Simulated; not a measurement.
Base system: InAs in the zinc blende structure (space group F-43m, No. 216; a = 6.186 Å). Axes: x, y, z lie along the cube axes.

Calculations: PBE (PAW, spin-orbit coupling left out).

Strains are applied to the cell and any free atomic positions relax; under stress the whole cell relaxes.

One change was made to it. Results:

The energy rises by 2.2 meV/atom; the volume per atom drops by 0.20 Å³, from 29.59 Å³ to 29.39 Å³.

Which of these changes matches the shifts?
A. isotropic strain +5.24 %
B. uniaxial strain ε_yy = +1.54 %
C. uniaxial stress, 1 GPa compression along z

C, uniaxial stress, 1 GPa compression along z. For comparison, the volume per atom in the other runs: uniaxial strain ε_yy = +1.54 % gives 30.05 Å³; isotropic strain +5.24 % gives 34.49 Å³.

The mesh was chosen for an insulator and is coarse for the gapless case. Beyond what the load breaks, stability against distortions was not tested. All final runs are without spin polarisation.
